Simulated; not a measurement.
**Point defects in Cd**

The parent structure is a 14-atom supercell of Cd in the hcp (Mg type) structure (space group P6_3/mmc, No. 194; a = 3.016 Å, c = 5.819 Å) at its relaxed geometry.

One neutral defect a cell, atoms relaxed at fixed cell.

Level of theory: PBE, no SOC.

```tsv
case	largest displacement of a host atom from its site in the perfect cell	pressure
perfect supercell	–	0.0 GPa
Ag on a Cd site, symmetric start	0.33 Å	-0.8 GPa
Cd vacancy	0.46 Å	-0.9 GPa
Zn on a Cd site	0.17 Å	-0.9 GPa
```

In so small a cell the defect repeats every few ångströms: this is an ordered compound, not a dilute defect. Defects with a symmetric start kept the site's symmetry and may sit on a saddle; the others started slightly shaken.
